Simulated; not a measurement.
Take BP in the zinc blende structure (space group F-43m, No. 216; a = 4.537 Å) as the base.

The other end (x = 1) is AuB in the zinc blende structure (space group F-43m, No. 216; a hypothetical phase, not in the database extracts checked): 15.23 Å³/atom, gap zero; this end may not be an ambient phase.

The values are results of r2SCAN (plane waves to 500 eV, PAW, spin-orbit coupling left out), not measurements.

Au replaces a fraction x of P; each row is one arrangement (x, atoms in the cell, starting space group or random), fully relaxed.

One change was made to it. Results:

```tsv
quantity	base	after
deviation of the volume from the linear (Vegard-type) interpolation	–	-1.2 %
band gap	1.41 eV	zero
mixing energy (to 0.01 eV only: unlike meshes or grids) (against an end that may be hypothetical)	–	+0.11 eV/atom
```

Question: What was done to the base?
A) x(Au) = 0.25, 8 atoms, Pmm2
B) x(Au) = 0.5, 4 atoms, R3m
C) x(Au) = 0.75, 8 atoms, Cm

Answer: A, x(Au) = 0.25, 8 atoms, Pmm2. For comparison, the mixing energy in the other runs: x(Au) = 0.75, 8 atoms, Cm gives -0.03 eV/atom; x(Au) = 0.5, 4 atoms, R3m gives +0.06 eV/atom.

These are small ordered cells, not random alloys; other orderings at the same x differ. Whether these cells are dynamically stable was not tested. The final runs are not spin-polarised. Under x(Au) = 0.75, 8 atoms, Cm the cell changed shape so far that it is another structure.

The program is a first-principles code.
